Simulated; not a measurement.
Input:

Host crystal: tetragonal ZrO2, with a band gap (PBE, scalar-relativistic without spin-orbit coupling).

End structure of H on the 1x1 (101) surface of tetragonal ZrO2 (a metastable polymorph) (cut with top plane O), one in a 2x1 cell, started at the site 'bridge O-O (span 4.1 Å)':

```
CELL_PARAMETERS angstrom
      7.24210     0.00000     0.00000
      0.00000     6.40475     0.00000
      0.00000     0.00000    27.00000
ATOMIC_POSITIONS crystal
  O  0.25000 0.49467 0.35904
  O  0.75000 0.49467 0.35904
  O  0.00000 0.06303 0.36570
  O  0.50000 0.06303 0.36570
  Zr 0.00000 0.67594 0.39502
  Zr 0.50000 0.67594 0.39502
  Zr 0.25000 0.20095 0.38846
  Zr 0.75000 0.20095 0.38846
  O  0.25000 0.82368 0.41356
  O  0.75000 0.82368 0.41356
  O  0.00000 0.38992 0.42596
  O  0.50000 0.38992 0.42596
  O  0.25000 0.16448 0.46710
  O  0.75000 0.16448 0.46710
  O  0.00000 0.72735 0.47622
  O  0.50000 0.72735 0.47622
  Zr 0.00093 0.36316 0.50195
  Zr 0.50073 0.34846 0.50184
  Zr 0.25237 0.86793 0.49931
  Zr 0.74954 0.86837 0.49736
  O  0.25275 0.49418 0.52331
  O  0.74931 0.50012 0.52327
  O  0.99846 0.07411 0.53211
  O  0.49548 0.04797 0.53349
  O  0.21051 0.83353 0.57696
  O  0.76932 0.84331 0.57535
  O  0.99997 0.40382 0.59096
  O  0.50794 0.36855 0.58685
  Zr 0.00164 0.05602 0.60898
  Zr 0.50687 0.02881 0.61161
  Zr 0.27476 0.54316 0.60378
  Zr 0.73814 0.55142 0.60397
  O  0.25774 0.15928 0.63591
  O  0.74612 0.15718 0.63828
  O  0.97407 0.74765 0.65207
  O  0.49999 0.71600 0.63925
  H  0.96453 0.75491 0.68788
```

Slab: 37 atoms, 7.6 Å thick at the start under the adsorbate (thin: gaps and levels are the slab's own); k 3x3x1, smearing 0.01 eV, dipole-corrected; 16 atoms held, the rest relaxed; no symmetry held; spin-polarised, ending with about 1.0 μB a cell; orders that need a larger cell were not tried, no spin-orbit, no U, no dispersion correction. At the end it is bonded to O. In PBE it is, or lies within 0.03 eV of, the lowest of the starts that converged.

A negative adsorption energy means that the adsorbate is more stable on the surface than in its reference.

**Question.** Predict the change of the step from the bottom to the top vacuum level, against the clean slab from PBE run with an electronic-structure code.

**Answer.** -0.93 eV

**Question.** Predict the adsorption energy against ½ H2(g) from PBE.

**Answer.** 0.94 eV
